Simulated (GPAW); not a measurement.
σxx against uniaxial strain in zinc-blende BAs (space group 216): C11 (GPAW, PBE)

```
CELL_PARAMETERS angstrom
      0.00000     2.40793     2.40793
      2.37181     0.00000     2.40793
      2.37181     2.40793     0.00000
ATOMIC_POSITIONS crystal
  B  0.00000 0.00000 0.00000
  As 0.75000 0.75000 0.75000
```

Method of the run: PBE, GPAW PAW datasets PBE (gpaw-data 1.0.1) (plane waves; GPAW 25.7.0). Settings: mode = pw; ecut = 1040 eV; xc = PBE; kpts = 14 14 14; mesh shift (steps) = 0 0 0; occupations.name = fermi-dirac; occupations.width = 0.01 eV; nbands = -8; convergence.density = 1e-06 e/electron; convergence.energy = 1e-06 eV/electron; convergence.bands = -6; symmetry.symmorphic = false; symmetry.tolerance = 0.0005; maxiter = 150. The cell above is the first row's. The rows stretch one cube axis (x) by the strain ε and hold the other two. Stress is positive in tension. In all rows fractional positions and the k mesh are held.

| ε (%) | σxx (GPa) |
|---|---|
| -1.5 | ? |
| -1.0 | -2.67 |
| -0.5 | -1.31 |
| 0.0 | 0.04 |
| 0.5 | 1.36 |
| 1.0 | 2.67 |
| 1.5 | 3.97 |
| 2.0 | 5.25 |

Fit σxx against ε with a parabola, and predict the withheld value at ε = -1.5.

Least squares gives σxx = 0.034 + 2.6712·ε - 0.0319·ε². Residuals (row less fit): -0.001, 0.000, 0.006, -0.002, -0.003, 0.001, 0.001; standard error 0.004 (degrees of freedom: 4). The slope at ε = 0, 2.6712 GPa per cent, gives C11 ≈ 100 × 2.6712 = 267 GPa, for the static lattice. At the withheld row, σxx = 0.034 + 2.6712 × (-1.5) - 0.0319 × (-1.5)² = -4.045 GPa. The calculation gives -4.05 GPa, 0.005 GPa below the prediction (0.1 % of the range of σxx in the table). The row lies outside the fitted rows, so this is an extrapolation. From the scatter of the fitted rows alone, a prediction at this place has a standard error of 0.007 GPa, so the miss is 0.7 times that.

Carrying the step between the two nearest rows on in a straight line would have given -4.03, off by 0.02; series whose last step already gives the withheld value aren't shown. The reference cell has the volume at which an earlier scan in this program and functional put its minimum by a fit. The runs keep the symmetry of the cell, so they don't test it for distortions. The unstrained cell stands at a pressure of -0.04 GPa, and the constants belong to that pressure. By symmetry this strain leaves no force on the atoms; the largest in the rows is 0.000 eV/Å. Cutoffs and mesh are single choices, not tested for convergence of this quantity. Series with a scatter that would blur these digits, or in which a gap closes, are not shown. Strain series were run only where this level's volume lies within 10 % of a first guess from the measured size.
